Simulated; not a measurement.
## Response to strain in BN

Take BN in the zinc blende structure (space group F-43m, No. 216) as the base.

```
BN
1.0
    0.00000     1.81234     1.81234
    1.81234     0.00000     1.81234
    1.81234     1.81234     0.00000
B N
1 1
Direct
  0.00000   0.00000   0.00000
  0.25000   0.25000   0.25000
```

Cartesian axes are those of the cell as printed.

Strains are applied to the cell and any free atomic positions relax; under biaxial strain the out-of-plane vector relaxes too.

Computed with PBE (PAW, no SOC).

Candidates:
(a) biaxial strain −2.00 %, plane normal [001], relaxed out of plane
(b) biaxial strain +1.50 %, plane normal [001], relaxed out of plane
(c) biaxial strain +2.50 %, plane normal [001], relaxed out of plane
(d) biaxial strain +2.00 %, plane normal [001], relaxed out of plane

Problem. Order them by out-of-plane strain, lowest first.

Solution. (c) biaxial strain +2.50 %, plane normal [001], relaxed out of plane (-1.09 %), (d) biaxial strain +2.00 %, plane normal [001], relaxed out of plane (-0.87 %), (b) biaxial strain +1.50 %, plane normal [001], relaxed out of plane (-0.65 %), (a) biaxial strain −2.00 %, plane normal [001], relaxed out of plane (+0.86 %)

Whether these cells are dynamically stable was not tested.
